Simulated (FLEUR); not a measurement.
FLEUR run on YCuO2 (R-3m, 4 atoms in the cell): self-consistent single point.

Method of the run: FLEUR with LDA (Perdew-Zunger)+U, all-electron FLAPW (FLEUR), scalar-relativistic valence.

```xyz
4
Lattice="1.7653 1.0192 5.6727 -1.7653 1.0192 5.6727 0.0000 -2.0384 5.6727" Properties=species:S:1:pos:R:3 pbc="T T T"
Y      0.0000     0.0000     8.5091
Cu     0.0000     0.0000     0.0000
O      0.0000     0.0000     1.8114
O      0.0000     0.0000    15.2068
```

Reference input (self-consistent single point, DFT, LDA (Perdew-Zunger), all-electron FLAPW (FLEUR), scalar-relativistic valence): Kmax = 4.7 1/bohr; GmaxXC = 18.8 1/bohr; xcFunctional = pz; jspins = 1; l_soc = F; mode = hist; fermiSmearingEnergy = 0.0001 Htr; mesh (inpgen div1-3) = 6 6 6; inpgen gamma flag = true; Gmax = 18.8 1/bohr; numbands = 0; maxIterBroyd = 99. This run's input differs from it in these lines:

```diff
@@ -75,3 +75,3 @@
          <energyParameters s="4" p="4" d="3" f="4"/>
-         <lo type="HELO" l="2" n="4" eDeriv="0"/>
+         <ldaU l="2" U="2.0" J="0.0" l_amf="F"/>
       </species>
```

Log, with long lists cut:

```
 Iteration:     1   Distance:      32.01859017 me/bohr^3
 Iteration:     2   Distance:      20.92696412 me/bohr^3
 Iteration:     3   Distance:      17.14276639 me/bohr^3
 Iteration:     4   Distance:      12.85648059 me/bohr^3
 Iteration:     5   Distance:       7.67063884 me/bohr^3
   [... 11 lines left out ...]
 Iteration:    17   Distance:       0.00052655 me/bohr^3
 Iteration:    18   Distance:       0.00008821 me/bohr^3
 Iteration:    19   Distance:       0.00004376 me/bohr^3
 Iteration:    20   Distance:       0.00000813 me/bohr^3
 Reset of history
 Run finished successfully
 Stop message:
   Structural relaxation: new displacements generated

[file out, last iteration]
             iter=     21
[...]
          total density-effective poten   -8.3188639067E+03
          total charge density-energy d   -1.8709620745E+02
 spin #  1
n-matrix for atom #   2
V-matrix for atom #   2
 using the atomic limit of LDA+U
 -0.29953213615599422
 Updated energy parameters for spin:           1
[...]
 fermi energy and band-weighting factors:
    0.720260    0.839787    0.874181

[...]
FERMIE:
          first approx. to ef    (T=0)  :   0.384390 htr   (energy of the highest occ. eigenvalue)
          number of occ. states  (T=0)  :        544
          first approx. to seigv (T=0)  :   1.109943 htr
          sum of weights of occ. states :  17.000000
   [... lines left out ...]
FERHIS:  Fermi-Energy by histogram:
          bandgap                     :   0.102804 htr
          charge neutrality (T=0)     :   0.000000    (zero if the highest occ. eigenvalue is "entirely" occupied)
 Direct bandgap for spin            1 :   0.10570718696821474       Htr
 ---->    free energy=                     -5184.1374052401 htr
   [... lines left out ...]
 TOTAL FORCE FOR ATOM TYPE=  1  X=  0.000   Y=  0.000   Z= 16.080
                       FX_TOT= 0.000000 FY_TOT= 0.000000 FZ_TOT= 0.000000
 TOTAL FORCE FOR ATOM TYPE=  2  X=  0.000   Y=  0.000   Z=  0.000
                       FX_TOT= 0.000000 FY_TOT= 0.000000 FZ_TOT= 0.000000
 TOTAL FORCE FOR ATOM TYPE=  3  X=  0.000   Y=  0.000   Z=  3.423
                       FX_TOT= 0.000000 FY_TOT= 0.000000 FZ_TOT=-0.000832
```

The run converged in 20 iterations. FLEUR gives forces in its relaxation mode, with a further iteration, so its stop message speaks of a relaxation. Against the reference run the largest force goes from 0.047 to 0.043 eV/Å and the gap on the mesh goes from 2.603 to 2.797 eV. Two things change at once, the U added on Cu 3d and the Cu 4d local orbital taken out, so these shifts can't be put down to U alone.

The starting cell comes from a database of computed structures (which also holds hypothetical and non-ambient phases and stackings), without a prior relaxation at this level. Spin polarisation is off. The U value is a test value, and it acts here on the nominally full 3d shell of Cu(I). Values depend on the basis (sphere radii, cutoffs, local orbitals), which need not be converged.

Cost on one core of a shared machine: roughly 2 min.
